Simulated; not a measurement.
Nb under a change: x(Zr) = 0.25, 4 atoms, Fm-3m

Start from Nb in the bcc (W type) structure (space group Im-3m, No. 229; a = 3.3096 Å).

The other end (x = 1) is Zr in the bcc (W type) structure (space group Im-3m, No. 229; a model cell): 22.81 Å³/atom, gap zero; this end may not be an ambient phase.

It is then changed as follows: Zr replaces 25.0 % of the Nb, ordered in a cell of 4 atoms (starting symmetry Fm-3m) and fully relaxed.

Computed with PBE (PAW, no SOC). Settings: 12×12×12 k-points, 0.05 eV Fermi–Dirac smearing, for the changed cell.

- Volume per atom: 19.13 Å³ (base 18.13 Å³)
- Density: 8.03 g/cm³ (base 8.51 g/cm³)
- Shortest interatomic distance: 2.918 Å (base 2.866 Å)
- Band gap: zero (base zero)
- Mixing energy: +0.06 eV/atom (to 0.01 eV only: unlike meshes or grids)
- Deviation of the volume from the linear (Vegard-type) interpolation: -0.9 %

Final structure:

```xyz
4
Lattice="0.0000 3.3693 3.3693 3.3693 0.0000 3.3693 3.3693 3.3693 0.0000" Properties=species:S:1:pos:R:3 pbc="T T T"
Nb     5.0540     5.0540     5.0540
Nb     3.3693     3.3693     3.3693
Nb     1.6847     1.6847     1.6847
Zr     0.0000     0.0000     0.0000
```

These are small ordered cells, not random alloys; other orderings at the same x differ. Stability against distortions was not tested. The final runs are not spin-polarised. An odd electron count without spin: ZrNb3. ZrNb3 has a high density of states at the Fermi level and may be magnetic at this level. This is not the structure that Zr has at room temperature and ambient pressure.
